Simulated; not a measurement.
The reference is Te (space group P3_121, No. 152; made of chains).

```yaml
crystal:
  lattice:
    - [4.62355, 0.00000, 0.00000]
    - [-2.31177, 4.00411, 0.00000]
    - [0.00000, 0.00000, 5.90437]
  atoms:
    - { symbol: Te, position: [0.25344, 0.00000, 0.33333] }
    - { symbol: Te, position: [0.00000, 0.25344, 0.66667] }
    - { symbol: Te, position: [0.74656, 0.74656, 0.00000] }
```

Cartesian axes are those of the cell as printed.

Computed with plane-wave PAW DFT at the r2SCAN level (unnamed code 500 eV), no spin-orbit coupling, earlier PAW set.

For the base:

Band gap: 0.54 eV

Modification: uniaxial strain ε_xx = +1.08 %, all other strain components held at zero; the atoms relax in the strained cell.

**Question.** How does this affect the band gap?

**Answer.** The band gap rises by 0.02 eV to 0.56 eV.

**Question.** How does this affect the largest internal atomic displacement?

**Answer.** The largest internal atomic displacement comes out as 0.015 Å.

**Question.** Estimate the effect on the stress.

**Answer.** The stress (xx, yy, zz, yz, xz, xy; compression positive) is (-0.20, -0.05, -0.16, -0.08, 0.00, 0.00) GPa.

Spin-orbit coupling, missing from the scalar runs, can matter with Te. Stability against distortions was not tested. No dispersion term is included, though the crystal is made of layers, chains or molecules, so its spacings can come out too wide.
